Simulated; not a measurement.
## PBE against r2SCAN: BeO, pressure 0.3 GPa

Consider BeO in the wurtzite structure (space group P6_3mc, No. 186; a = 2.712 Å, c = 4.404 Å).

(Cell as relaxed with PBE.)

Levels (PAW, earlier PAW set): PBE (420 eV, spin-orbit coupling left out); r2SCAN (500 eV, no SOC).

Each level relaxes its own structure.

```
base                     PBE   r2SCAN
-------------------  -------  -------
volume per atom      7.01 Å³  6.85 Å³
lattice parameter a  2.712 Å  2.690 Å
band gap             7.46 eV  8.55 eV
```

It is then changed as follows: a hydrostatic pressure of 0.3 GPa.

```tsv
quantity	PBE	r2SCAN
band gap	7.47 eV	8.57 eV
gap character	direct at Γ	direct at Γ
lattice parameter a	2.710 Å	2.689 Å
valence-band top at Γ (three highest levels, from the VBM)	0.00, -0.04, -0.04 eV	0.00, -0.04, -0.04 eV
```

PBE's band gap lies 1.10 eV below r2SCAN's; PBE's lattice parameter a lies 0.021 Å above r2SCAN's (0.8 %); the two agree on the gap character and valence-band top at Γ. Neither level is exact; r2SCAN is the comparison here, not a measurement.

Load acts through the strain it causes; cell and atoms are relaxed under it. Whether these cells are dynamically stable was not tested.
